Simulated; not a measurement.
SnSe₂ (P-3m1), the program with HSE06, rigid bands: N_c = 2.07e19 cm⁻³ at 300 K and an electron conductivity mass of 0.260 mₑ along y (a = (3.79, 0.00, 0.00) Å; b = (-1.90, 3.28, 0.00) Å; c = (0.00, 0.00, 5.75) Å).

For 1e16 electrons per cm³ at 300 K, place the Fermi level, estimate the Seebeck coefficient of a parabolic band with constant τ, and give mobility and conductivity for τ = 50 fs.

The level lies k_BT ln(N_c/n) = 0.197 eV below the conduction-band minimum. S ≈ −(k_B/e)[ln(N_c/n) + 5/2] = -873 μV/K, against -871 μV/K from the full bands (mean over directions). μ = eτ/m = 338 cm²/(V·s) and σ = neμ = 0.542 S/cm. τ is assumed, not computed.

Band transport and this doping are assumed; polarons and phonon drag are left out. Spin-orbit coupling is left out. Geometry: cell and atoms relaxed with PBEsol+D3(BJ).

Formula and space group known from diffraction (Crystallography Open Database), not checked to be the room-temperature form: SnSe2 (P-3m1). PBEsol with a dispersion correction tends to overbind, so the cell can be several per cent short, in bad cases over ten, which usually narrows a gap: SnSe2 (P-3m1).
